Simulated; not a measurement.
Step 2 of the relaxation of Cu on the Cd site in zinc-blende CdTe, charge −1: positions (Å) and forces (eV/Å). Method: PBE, PAW (plane waves to 420 eV). Γ-point k-points, no spin polarisation. The relaxation began from host sites, with small random moves. Other starts of this defect can end lower.

```
216
Lattice="19.8600 0.0000 0.0000 0.0000 0.0000 -19.8600 0.0000 19.8600 0.0000" Properties=species:S:1:pos:R:3:forces:R:3 pbc="T T T"
Cu    -0.0212    -0.0403    -0.0327    0.0429    0.0765    0.0494
Cd    -0.0326     3.2659    -3.2717   -0.0431   -0.0307    0.0597
Cd     3.2618     3.2588     0.0462    0.0099    0.0106    0.0138
Cd     3.2674    -0.0411    -3.2745   -0.0224   -0.0275    0.0413
Te     1.6622     4.9626    -1.6535   -0.0264   -0.0570   -0.0024
Te     1.6627     1.6618    -4.9729   -0.0439   -0.0527    0.0789
Te     4.9594     1.6559    -1.6558   -0.0413   -0.0046   -0.0109
Te     4.9634     4.9664    -4.9703   -0.0134   -0.0079    0.0107
Cd     0.0006     6.6023     0.0011    0.0061    0.0008   -0.0018
Cd     0.0040     9.9309    -3.3072    0.0009   -0.0036    0.0082
Cd     3.3121     9.9301     0.0007    0.0033    0.0019    0.0126
Cd     3.3038     6.6139    -3.3000    0.0163    0.0055   -0.0009
Te     1.6596    11.5845    -1.6543   -0.0128    0.0131    0.0035
Te     1.6552     8.2742    -4.9634    0.0019   -0.0065   -0.0194
Te     4.9703     8.2751    -1.6492   -0.0065   -0.0076   -0.0241
Te     4.9700    11.5820    -4.9676   -0.0210    0.0128    0.0107
Cd    -0.0022    13.2522    -0.0003    0.0185    0.0115    0.0031
Cd     0.0374    16.5977    -3.2662    0.0383    0.0282    0.0145
Cd     3.2596    16.5967    -0.0464    0.0212   -0.0154    0.0093
Cd     3.3067    13.2469    -3.3141    0.0204   -0.0122   -0.0011
Te     1.5610    18.2991    -1.5501   -0.1462    0.1496    0.0178
Te     1.6475    14.8900    -4.9671   -0.0025    0.0753    0.0474
Te     4.9647    14.8937    -1.6546   -0.0582    0.0544    0.0080
Te     4.9734    18.2055    -4.9699   -0.0830    0.0119    0.0497
Cd     0.0005    -0.0033    -6.6059   -0.0091   -0.0097    0.0041
Cd    -0.0040     3.3129    -9.9298    0.0110   -0.0009   -0.0105
Cd     3.2986     3.3031    -6.6207    0.0356    0.0288   -0.0181
Cd     3.3113     0.0023    -9.9319    0.0060   -0.0010    0.0016
Te     1.6554     4.9727    -8.2793   -0.0177   -0.0143    0.0144
Te     1.6545     1.6549   -11.5840   -0.0058    0.0142   -0.0034
Te     4.9720     1.6585    -8.2783   -0.0236   -0.0170    0.0155
Te     4.9658     4.9677   -11.5851    0.0027   -0.0157   -0.0016
Cd    -0.0107     6.6163    -6.6162    0.0446    0.0255   -0.0135
Cd    -0.0039     9.9302    -9.9244    0.0010   -0.0017   -0.0093
Cd     3.3106     9.9276    -6.6186   -0.0015   -0.0029    0.0059
Cd     3.3085     6.6194    -9.9327    0.0185    0.0103    0.0024
Te     1.6564    11.5822    -8.2766   -0.0028    0.0006    0.0126
Te     1.6548     8.2785   -11.5808   -0.0145   -0.0033   -0.0037
Te     4.9672     8.2774    -8.2771   -0.0053   -0.0139    0.0019
Te     4.9685    11.5849   -11.5832   -0.0181   -0.0005    0.0072
Cd     0.0024    13.2379    -6.6169   -0.0145   -0.0093   -0.0091
Cd     0.0009    16.5534    -9.9312   -0.0005   -0.0068   -0.0140
Cd     3.3066    16.5506    -6.6126    0.0030   -0.0061    0.0023
Cd     3.3078    13.2425    -9.9274    0.0037   -0.0063   -0.0205
Te     1.6571    18.2039    -8.2798   -0.0026    0.0128    0.0274
Te     1.6535    14.8913   -11.5852   -0.0073   -0.0064   -0.0049
Te     4.9627    14.8917    -8.2734    0.0094    0.0120    0.0021
Te     4.9647    18.2024   -11.5867    0.0092   -0.0015    0.0062
Cd     0.0008     0.0023   -13.2537    0.0073   -0.0056   -0.0152
Cd     0.0374     3.2659   -16.5963    0.0482   -0.0403   -0.0302
Cd     3.3079     3.3088   -13.2474    0.0108    0.0049    0.0096
Cd     3.2660     0.0405   -16.5890   -0.0407    0.0436   -0.0293
Te     1.6509     4.9697   -14.8905   -0.0054   -0.0902   -0.0665
Te     1.5596     1.5575   -18.3123   -0.1809   -0.1805   -0.0732
Te     4.9739     1.6506   -14.8857   -0.0947    0.0116   -0.0865
Te     4.9661     4.9701   -18.2081   -0.0695   -0.0767    0.0174
Cd     0.0103     6.6172   -13.2456   -0.0389    0.0200    0.0275
Cd     0.0005     9.9339   -16.5496    0.0165   -0.0153   -0.0076
Cd     3.3087     9.9288   -13.2370    0.0085    0.0116   -0.0042
Cd     3.3030     6.6126   -16.5466    0.0279    0.0139   -0.0104
Te     1.6555    11.5854   -14.8909   -0.0016    0.0045   -0.0006
Te     1.6554     8.2738   -18.2065   -0.0083    0.0096    0.0101
Te     4.9651     8.2780   -14.8926   -0.0127   -0.0065   -0.0128
Te     4.9708    11.5872   -18.2028   -0.0289    0.0111   -0.0035
Cd    -0.0134    13.2388   -13.2429    0.0406   -0.0106    0.0234
Cd    -0.0508    16.5987   -16.5978   -0.0094    0.0142   -0.0243
Cd     3.2980    16.5579   -13.2462    0.0113   -0.0185    0.0026
Cd     3.2986    13.2501   -16.5572    0.0091   -0.0087   -0.0061
Te     1.6528    18.1965   -14.8966   -0.0130    0.0459   -0.0559
Te     1.6556    14.9031   -18.2040   -0.0310    0.0262   -0.0129
Te     4.9616    14.8918   -14.8923    0.0116    0.0164   -0.0040
Te     4.9546    18.2023   -18.2025   -0.0172    0.0087   -0.0139
Cd     6.6014     0.0007     0.0003   -0.0075   -0.0034    0.0142
Cd     6.6085     3.3026    -3.3075    0.0028    0.0038    0.0121
Cd     9.9298     3.3104    -0.0028   -0.0089    0.0005   -0.0041
Cd     9.9340    -0.0041    -3.3145    0.0000    0.0025    0.0105
Te     8.2714     4.9693    -1.6569    0.0018   -0.0228   -0.0066
Te     8.2788     1.6567    -4.9653   -0.0121   -0.0015   -0.0111
Te    11.5843     1.6542    -1.6555    0.0053   -0.0004   -0.0105
Te    11.5861     4.9629    -4.9687   -0.0156   -0.0027    0.0052
Cd     6.6173     6.6129     0.0104    0.0175    0.0259   -0.0197
Cd     6.6197     9.9330    -3.3049   -0.0099   -0.0063    0.0070
Cd     9.9289     9.9339    -0.0027   -0.0071   -0.0120    0.0004
Cd     9.9302     6.6163    -3.3112   -0.0024   -0.0014   -0.0046
Te     8.2754    11.5867    -1.6534    0.0015    0.0201   -0.0128
Te     8.2728     8.2787    -4.9607    0.0109   -0.0158   -0.0206
Te    11.5785     8.2752    -1.6542    0.0182    0.0014   -0.0143
Te    11.5804    11.5834    -4.9676    0.0067    0.0038    0.0047
Cd     6.6167    13.2490    -0.0038    0.0085   -0.0104    0.0183
Cd     6.6127    16.5526    -3.3063    0.0121   -0.0081    0.0037
Cd     9.9331    16.5511    -0.0056   -0.0121    0.0048    0.0018
Cd     9.9308    13.2442    -3.3112   -0.0100   -0.0067    0.0009
Te     8.2728    18.2104    -1.6548    0.0109   -0.0167   -0.0019
Te     8.2749    14.8984    -4.9659    0.0147    0.0070   -0.0013
Te    11.5879    14.8898    -1.6556    0.0065    0.0252   -0.0172
Te    11.5871    18.2028    -4.9748    0.0022    0.0004    0.0250
Cd     6.6202    -0.0032    -6.6175    0.0116    0.0261   -0.0049
Cd     6.6211     3.3060    -9.9327    0.0072    0.0115   -0.0203
Cd     9.9276     3.3096    -6.6260    0.0052    0.0014    0.0093
Cd     9.9331    -0.0026    -9.9297    0.0011   -0.0005   -0.0014
Te     8.2719     4.9668    -8.2772    0.0070    0.0037    0.0007
Te     8.2810     1.6485   -11.5839   -0.0211    0.0230   -0.0042
Te    11.5843     1.6554    -8.2810    0.0075   -0.0038    0.0260
Te    11.5897     4.9666   -11.5849   -0.0236   -0.0089   -0.0168
Cd     6.6174     6.6193    -6.6162    0.0030    0.0104   -0.0003
Cd     6.6230     9.9314    -9.9280   -0.0018   -0.0025   -0.0095
Cd     9.9274     9.9282    -6.6224    0.0043   -0.0134   -0.0004
Cd     9.9332     6.6165    -9.9289   -0.0065    0.0131   -0.0099
Te     8.2754    11.5855    -8.2740    0.0096    0.0154   -0.0067
Te     8.2756     8.2765   -11.5861    0.0064   -0.0166    0.0101
Te    11.5901     8.2745    -8.2771   -0.0252    0.0028    0.0100
Te    11.5848    11.5794   -11.5866    0.0075    0.0108    0.0128
Cd     6.6212    13.2437    -6.6167   -0.0010   -0.0070   -0.0033
Cd     6.6170    16.5460    -9.9296    0.0012   -0.0007   -0.0109
Cd     9.9315    16.5520    -6.6266   -0.0074   -0.0127    0.0057
Cd     9.9331    13.2416    -9.9321    0.0021   -0.0155    0.0044
Te     8.2754    18.2060    -8.2795   -0.0058   -0.0141    0.0006
Te     8.2755    14.8880   -11.5876   -0.0115    0.0209    0.0146
Te    11.5901    14.8936    -8.2773   -0.0190   -0.0031    0.0010
Te    11.5849    18.2079   -11.5871    0.0131   -0.0191   -0.0019
Cd     6.6151     0.0039   -13.2448    0.0288   -0.0345    0.0278
Cd     6.6121     3.3079   -16.5515   -0.0053    0.0079   -0.0072
Cd     9.9285     3.3087   -13.2416    0.0000    0.0167    0.0114
Cd     9.9275     0.0001   -16.5510   -0.0016   -0.0040   -0.0179
Te     8.2727     4.9648   -14.8970    0.0097   -0.0015    0.0136
Te     8.2738     1.6564   -18.2069   -0.0022   -0.0073    0.0004
Te    11.5787     1.6535   -14.8921    0.0323    0.0144   -0.0143
Te    11.5857     4.9683   -18.2099    0.0094   -0.0189    0.0144
Cd     6.6178     6.6207   -13.2435    0.0066    0.0015    0.0073
Cd     6.6176     9.9303   -16.5505    0.0060   -0.0052   -0.0008
Cd     9.9313     9.9273   -13.2432   -0.0055   -0.0003   -0.0012
Cd     9.9286     6.6125   -16.5544   -0.0021    0.0209   -0.0028
Te     8.2780    11.5821   -14.8982   -0.0019    0.0146    0.0077
Te     8.2774     8.2804   -18.2068   -0.0048   -0.0210    0.0144
Te    11.5835     8.2740   -14.8979   -0.0003   -0.0077   -0.0048
Te    11.5794    11.5817   -18.2070    0.0264    0.0200    0.0151
Cd     6.6172    13.2370   -13.2442    0.0024   -0.0016   -0.0145
Cd     6.6100    16.5590   -16.5549   -0.0047   -0.0079   -0.0010
Cd     9.9287    16.5492   -13.2376   -0.0074    0.0120    0.0014
Cd     9.9301    13.2457   -16.5540   -0.0076   -0.0181    0.0015
Te     8.2766    18.2047   -14.8932   -0.0130   -0.0090    0.0032
Te     8.2773    14.8969   -18.2043   -0.0165    0.0136   -0.0067
Te    11.5773    14.8940   -14.8916    0.0367    0.0051   -0.0108
Te    11.5844    18.2019   -18.2043    0.0028    0.0091    0.0042
Cd    13.2491     0.0010     0.0029    0.0130   -0.0032   -0.0022
Cd    13.2483     3.3068    -3.3119   -0.0089    0.0077    0.0072
Cd    16.5978     3.2609    -0.0436   -0.0156    0.0148   -0.0013
Cd    16.6004     0.0454    -3.2619    0.0056    0.0264    0.0100
Te    14.8925     4.9674    -1.6536    0.0700   -0.0672    0.0007
Te    14.8954     1.6532    -4.9671    0.0691   -0.0049    0.0508
Te    18.2997     1.5560    -1.5467    0.1890   -0.1136    0.0352
Te    18.2099     4.9721    -4.9660   -0.0043   -0.0833    0.0662
Cd    13.2444     6.6165    -0.0098   -0.0135    0.0158    0.0203
Cd    13.2367     9.9298    -3.3103   -0.0077   -0.0107   -0.0013
Cd    16.5516     9.9282    -0.0023   -0.0014   -0.0118    0.0084
Cd    16.5516     6.6156    -3.3082   -0.0170    0.0108   -0.0019
Te    14.8894    11.5795    -1.6551    0.0205    0.0225   -0.0110
Te    14.8894     8.2747    -4.9670    0.0206    0.0030    0.0113
Te    18.2091     8.2733    -1.6547   -0.0081    0.0013    0.0013
Te    18.2048    11.5811    -4.9631   -0.0057    0.0217    0.0052
Cd    13.2440    13.2409     0.0038   -0.0272   -0.0304   -0.0174
Cd    13.2507    16.5622    -3.3019   -0.0083   -0.0021    0.0048
Cd    16.5883    16.5868     0.0373    0.0365    0.0434    0.0329
Cd    16.5558    13.2488    -3.3001   -0.0180   -0.0106   -0.0150
Te    14.9012    18.2108    -1.6571    0.0238   -0.0087    0.0175
Te    14.8927    14.8984    -4.9673    0.0130   -0.0212    0.0142
Te    18.2059    14.8980    -1.6617   -0.0033    0.0389    0.0375
Te    18.1924    18.1992    -4.9637    0.0618    0.0400    0.0452
Cd    13.2466     0.0072    -6.6159   -0.0144   -0.0090   -0.0193
Cd    13.2410     3.3075    -9.9327    0.0008    0.0104    0.0056
Cd    16.5573     3.3112    -6.6119   -0.0246    0.0098   -0.0104
Cd    16.5560    -0.0008    -9.9253   -0.0122   -0.0192   -0.0099
Te    14.8933     4.9647    -8.2790    0.0148   -0.0107    0.0202
Te    14.8951     1.6552   -11.5782    0.0038   -0.0171   -0.0319
Te    18.2058     1.6558    -8.2762    0.0124   -0.0024    0.0240
Te    18.2002     4.9678   -11.5874    0.0320    0.0002   -0.0103
Cd    13.2406     6.6166    -6.6199    0.0031   -0.0023   -0.0051
Cd    13.2464     9.9293    -9.9280   -0.0077    0.0008   -0.0155
Cd    16.5528     9.9306    -6.6152   -0.0206   -0.0029    0.0038
Cd    16.5521     6.6155    -9.9312   -0.0205    0.0136   -0.0025
Te    14.8940    11.5832    -8.2727    0.0122    0.0180    0.0023
Te    14.8922     8.2727   -11.5876    0.0229    0.0094    0.0073
Te    18.1994     8.2759    -8.2736    0.0090   -0.0068   -0.0076
Te    18.1986    11.5816   -11.5808    0.0076   -0.0034   -0.0080
Cd    13.2407    13.2411    -6.6147    0.0061   -0.0042   -0.0005
Cd    13.2412    16.5495    -9.9332   -0.0025    0.0069   -0.0102
Cd    16.5567    16.5541    -6.6175   -0.0087   -0.0167   -0.0189
Cd    16.5491    13.2443    -9.9301   -0.0093   -0.0128    0.0077
Te    14.8892    18.2017    -8.2754    0.0249    0.0119   -0.0056
Te    14.8933    14.8919   -11.5860    0.0009    0.0143   -0.0114
Te    18.2089    14.8900    -8.2798   -0.0133    0.0167    0.0227
Te    18.2074    18.2061   -11.5887   -0.0182   -0.0046    0.0111
Cd    13.2465    -0.0019   -13.2476   -0.0071    0.0237    0.0217
Cd    13.2460     3.3052   -16.5529    0.0043   -0.0035   -0.0072
Cd    16.5575     3.2995   -13.2447   -0.0121   -0.0008   -0.0101
Cd    16.6027    -0.0415   -16.6045   -0.0115   -0.0072   -0.0094
Te    14.8965     4.9701   -14.8910    0.0063   -0.0333   -0.0192
Te    14.8988     1.6565   -18.2055    0.0268    0.0044    0.0089
Te    18.1999     1.6519   -14.9003    0.0270    0.0146   -0.0346
Te    18.2025     4.9622   -18.2043   -0.0003   -0.0438   -0.0079
Cd    13.2426     6.6192   -13.2464   -0.0121    0.0065    0.0062
Cd    13.2415     9.9329   -16.5492   -0.0127   -0.0049   -0.0056
Cd    16.5503     9.9289   -13.2464   -0.0006   -0.0154    0.0214
Cd    16.5571     6.6141   -16.5583   -0.0053    0.0075   -0.0037
Te    14.8941    11.5822   -14.8918    0.0036    0.0247   -0.0245
Te    14.8877     8.2758   -18.2049    0.0263   -0.0032   -0.0026
Te    18.2066     8.2764   -14.8951   -0.0011   -0.0126    0.0004
Te    18.2061    11.5824   -18.2055   -0.0162    0.0193   -0.0030
Cd    13.2381    13.2391   -13.2428   -0.0071   -0.0008    0.0058
Cd    13.2471    16.5497   -16.5475   -0.0152    0.0043    0.0147
Cd    16.5484    16.5521   -13.2495   -0.0068    0.0016    0.0087
Cd    16.5505    13.2480   -16.5525   -0.0059   -0.0051    0.0055
Te    14.8964    18.2150   -14.8982    0.0549   -0.0201   -0.0549
Te    14.8832    14.8906   -18.2100    0.0972    0.0597    0.0149
Te    18.2088    14.8927   -14.8902   -0.0188    0.0599   -0.0806
Te    18.3044    18.3122   -18.3115    0.0970    0.0358   -0.1317
```

The cell's energy here lies 0.070 eV above the relaxed end, reached after 4 steps.
